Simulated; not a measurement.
A short convergence ladder for InSe (P6_3/mmc, 8 atoms in the cell)

```yaml
crystal:
  lattice:
    - [4.06194, 0.00000, 0.00000]
    - [-2.03097, 3.51774, 0.00000]
    - [0.00000, 0.00000, 17.51558]
  atoms:
    - { symbol: In, position: [0.33333, 0.66667, 0.33030] }
    - { symbol: In, position: [0.66667, 0.33333, 0.66970] }
    - { symbol: In, position: [0.66667, 0.33333, 0.83030] }
    - { symbol: In, position: [0.33333, 0.66667, 0.16970] }
    - { symbol: Se, position: [0.33333, 0.66667, 0.59732] }
    - { symbol: Se, position: [0.66667, 0.33333, 0.40268] }
    - { symbol: Se, position: [0.66667, 0.33333, 0.09732] }
    - { symbol: Se, position: [0.33333, 0.66667, 0.90268] }
```

Base method: PBE (plane waves, PAW).

Base settings: basis.ecutwfc = 420 eV; kpoints.mp_grid.grid = 6 6 1; hamiltonian.xc = pbe; hamiltonian.pseudopotentials = {kind: paw} (the program's default PAW files); scf.occupations.method = fermi_dirac; scf.occupations.width = 0.01 eV.

Core times come from one kind of shared machine, to one figure; runs under 30 s give none.

**Zone-centre phonons against the cutoff**

In this ladder: scf.occupations.method = fixed; scf.occupations.width = default; phonons.method = dfpt; phonons.dielectric = true; phonons.rigid_motions = translations.

The mesh stays at the base's, so the ladder's end is converged at best in this setting alone.

Frequencies are those of the unrelaxed cell, without the LO-TO term of polar crystals.

Only quantities that move along the ladder are tabulated. A negative frequency stands for an imaginary one.

ε∞ and Born charges come from denser meshes that the program picks itself, and which can differ between rows. The drop in ε∞ between 355 and 420 eV, where the frequencies hardly move and ε∞ is flat on either side, most likely comes from such a change of mesh and not from the cutoff. So these two columns don't show the cutoff's effect alone.

```tsv
basis.ecutwfc	highest zone-centre frequency (cm⁻¹)	lowest optical frequency (cm⁻¹)	largest Born charge (mean of the diagonal) (e)	mean ε∞	core time / last (rough)
210 eV	228.5	-18.1	1.955	7.719	0.5
295 eV	219.1	10.4	1.946	7.494	0.6
355 eV	218.7	10.7	1.941	7.484	0.8
420 eV	218.6	10.7	1.931	6.997	0.9
505 eV	218.6	10.7	1.931	6.998	1
```

Coarsest basis.ecutwfc that holds the highest zone-centre frequency within 5 cm⁻¹ of the last step, with all finer ones: 295 eV; the step before is off by 9.9 cm⁻¹.

On the base run: the starting cell comes from a database of computed structures (which also holds hypothetical and non-ambient phases and stackings), without a prior relaxation at this level. Its lattice was rescaled by up to half a per cent.

Keys are those of the program.
